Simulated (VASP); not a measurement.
InAs: energy against volume

InAs (zinc blende, F-43m, 28.479 Å³/atom and stress up to 0.05 GPa in the relaxed cell, cube axes along x, y and z) under an equal strain ε along all three axes. r2SCAN in VASP (plane waves, PAW), 480 eV, 10×10×10 Γ-centred mesh, Gaussian smearing 0.05 eV; ions are relaxed, or left where forces stay under 0.02 eV/Å, within the symmetry of each cell.

Here V stands for volume and E for E less E0.

| volume (Å³/atom) | E less E0 (meV/atom) | pressure (GPa) |
|---|---|---|
| 25.992 | ? | ? |
| 26.804 | 20.74 | 4.11 |
| 27.217 | 11.59 | 2.97 |
| 27.633 | 5.19 | 1.92 |
| 28.054 | 1.36 | 0.85 |
| 28.479 | 0.00 | 0.05 |
| 28.908 | 0.92 | -0.77 |
| 29.342 | 3.98 | -1.53 |
| 29.780 | 9.12 | -2.26 |
| 30.222 | 16.22 | -2.91 |

**Question.** Using the third-order Birch-Murnaghan form, a cubic in V^(-2/3), estimate the missing E at V = 25.992 from the other rows, showing the fit.

**Answer.** With u = V^(-2/3) - 0.1073, the rows have u = 0.0043521, 0.0032197, 0.0021077, 0.0010104, -0.0000699, -0.0011334, -0.0021829, -0.0032161, -0.0042334. Least squares gives E = 0.005 + 338.0·u + 1000265·u² + 3828945·u³. Residuals (row less fit): 0.003, 0.000, -0.007, -0.012, 0.014, 0.019, -0.014, -0.017, 0.010; standard error 0.016 (degrees of freedom: 5). Its minimum lies at u = -0.0001691, so V0 = (0.1071309)^(-3/2) = 28.52. There d²E/du² = 1997000, so B0 = (4/9) × 28.52^(-7/3) × 1997000 × 0.160218 = 57.2 GPa (the last factor turns the table's units into GPa). At the withheld row, u = 0.0066655, so E = 0.005 + 338.0 × 0.0066655 + 1000265 × 0.0066655² + 3828945 × 0.0066655³ = 47.833 meV/atom. The calculation gives 47.82 meV/atom, 0.013 meV/atom below the prediction (0.0 % of the range of E in the table). The row lies outside the fitted rows, so this is an extrapolation. From the scatter of the fitted rows alone, a prediction at this place has a standard error of 0.077 meV/atom, so the miss is 0.2 times that.

This level leaves no gap over 0.05 eV at strain 0.50, 1.00, 1.50, 2.00 %. Other structures, which can take over under pressure, weren't tried. The pressure at V = 28.054 lies off the smooth trend of the others, so the B0' = 5.2 from the same form fitted to the pressure column is only rough. Rows are the converged runs of the series near zero and its far end; series whose fitted rows scatter by over a few per cent of the range, as at a crossing or softening among them, aren't shown in this form.
